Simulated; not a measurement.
Cell and atoms of amorphous In₉Ga₉Zn₉O₃₆Cu: The frame is taken from the quench, at a set temperature of 300 K (mean kinetic temperature of the stretch 311 K), run with the CHGNet potential and a short-range wall. O atoms were pushed apart under 1.9 Å during the dynamics, to hinder bonds among them. The volume is set by the preparation, not predicted. It is a model cell: composition and starting density were chosen by hand, and all elements were melted together. The stretch lasted under a few ps.

```
CELL_PARAMETERS angstrom
      9.30715     0.00000     0.00000
      0.00000     9.30715     0.00000
      0.00000     0.00000     9.30715
ATOMIC_POSITIONS crystal
  In 0.11517 0.80572 0.24899
  In 0.67945 0.77681 0.79338
  In 0.39762 0.65576 0.39753
  In 0.49241 0.87640 0.10863
  In 0.10947 0.32483 0.84421
  In 0.72110 0.51691 0.50410
  In 0.14961 0.04324 0.46301
  In 0.11129 0.18838 0.14720
  In 0.04873 0.62529 0.58906
  Ga 0.26799 0.96478 0.90071
  Ga 0.43272 0.30544 0.35687
  Ga 0.36294 0.82305 0.66880
  Ga 0.80792 0.72923 0.15864
  Ga 0.83020 0.85788 0.50328
  Ga 0.27250 0.51452 0.13177
  Ga 0.38564 0.19803 0.67538
  Ga 0.96684 0.01600 0.79745
  Ga 0.93248 0.44003 0.25230
  Zn 0.75817 0.46102 0.82684
  Zn 0.80422 0.05870 0.29466
  Zn 0.38308 0.52018 0.75799
  Zn 0.51988 0.97964 0.46766
  Zn 0.58288 0.52623 0.10046
  Zn 0.49910 0.21498 0.01708
  Zn 0.68027 0.14436 0.68503
  Zn 0.07757 0.65802 0.90706
  Zn 0.77775 0.19657 0.03992
  O  0.73976 0.85004 0.30842
  O  0.76768 0.55439 0.26870
  O  0.95828 0.17665 0.92542
  O  0.50887 0.46714 0.45341
  O  0.26013 0.52873 0.92236
  O  0.99246 0.71102 0.09114
  O  0.01907 0.01482 0.25358
  O  0.43562 0.64412 0.17462
  O  0.27242 0.65609 0.61074
  O  0.76956 0.33982 0.64628
  O  0.80892 0.68767 0.60261
  O  0.58059 0.57133 0.78189
  O  0.67748 0.37638 0.99853
  O  0.02936 0.11379 0.63702
  O  0.53201 0.19100 0.81094
  O  0.03231 0.82827 0.47398
  O  0.97079 0.52094 0.79127
  O  0.24690 0.16717 0.95509
  O  0.20488 0.58984 0.31263
  O  0.07999 0.41335 0.11433
  O  0.26593 0.35200 0.67032
  O  0.43816 0.85240 0.85509
  O  0.10218 0.87004 0.83735
  O  0.78164 0.96324 0.77736
  O  0.66986 0.75213 0.02468
  O  0.53646 0.79401 0.56571
  O  0.31941 0.90440 0.39062
  O  0.26940 0.91388 0.10400
  O  0.41879 0.36273 0.15815
  O  0.62350 0.07176 0.10591
  O  0.23882 0.23680 0.35392
  O  0.96074 0.45945 0.46009
  O  0.73729 0.04202 0.49924
  O  0.89188 0.24672 0.23400
  O  0.29420 0.01820 0.67205
  O  0.49460 0.18461 0.50232
  Cu 0.95426 0.28283 0.56231
```

The numbers are results of PBE, scalar-relativistic without spin-orbit coupling (plane waves to 420 eV, PAW), not measurements. Sampling: the zone centre alone; Fermi-Dirac width 0.02 eV; collinear spin, started from a total moment of 1 μB (at the end a net moment of 1.0 μB).

Task: What static pressure (without the ions' kinetic part) does the frame have on this sampling and cutoff?

Result: 4.13 GPa

Task: Predict the force on each atom.

Result: 
```
atom     Fx     Fy     Fz
----  -----  -----  -----
In1    1.81   0.39  -0.04
In2   -2.13  -1.36   0.10
In3    0.29   1.22   1.46
In4    0.05  -0.35  -0.02
In5    0.80   1.40  -0.31
In6   -1.02  -1.48  -0.51
In7    1.38   0.35  -0.44
In8    0.97  -0.42   0.52
In9    0.26  -0.42  -0.07
Ga10  -0.19   0.81   1.01
Ga11  -1.54  -0.04  -0.15
Ga12   0.46   0.67  -0.38
Ga13  -0.14   0.25   1.14
Ga14  -0.84   1.08  -1.32
Ga15  -0.61  -0.80  -0.53
Ga16   0.37   0.14   0.16
Ga17   0.60  -0.27   0.78
Ga18   0.60  -0.29   0.12
Zn19  -0.13  -0.62  -0.10
Zn20  -0.04   0.54  -0.33
Zn21   0.35  -0.35  -0.53
Zn22  -0.05   0.01  -0.75
Zn23   0.67  -0.65  -0.20
Zn24  -0.88   0.81  -0.45
Zn25   0.99   0.02  -0.79
Zn26   0.40   0.44   0.46
Zn27   0.86   0.48   0.00
O28    0.68  -0.47  -0.33
O29    0.01   0.17  -0.75
O30   -0.66  -0.54   0.26
O31   -0.05   0.31  -0.29
O32   -1.11   0.28   1.17
O33   -0.79  -0.16   0.13
O34    0.28  -0.87   0.68
O35    0.71   1.34  -0.62
O36    0.05   0.00   0.49
O37    0.19  -0.35  -0.07
O38    0.82   1.14   0.91
O39    0.64   0.23  -0.35
O40    0.51   0.14   0.16
O41   -0.58   0.80  -0.12
O42   -1.03   0.01  -0.12
O43   -0.69  -0.22   0.44
O44    0.29  -0.28  -0.08
O45    0.44  -0.27   0.01
O46   -1.38   0.52  -0.49
O47    0.46   0.48  -0.23
O48   -0.39   0.32   0.80
O49   -0.19   0.13   0.49
O50   -0.66  -0.42  -0.20
O51    0.09   0.70  -0.20
O52   -0.06  -0.27  -0.55
O53   -0.18   0.02   0.04
O54    0.67  -0.90   0.04
O55    0.35   0.00  -0.82
O56    0.21  -0.41   0.32
O57   -0.35  -0.59   0.88
O58   -0.75  -0.80  -0.30
O59   -0.28  -0.31  -0.24
O60    0.53  -0.55   0.30
O61   -1.25  -0.17  -0.12
O62   -0.14  -0.56   0.02
O63    0.15  -0.46   0.05
Cu64   0.16   0.48  -0.16
```
(forces in eV/Å)
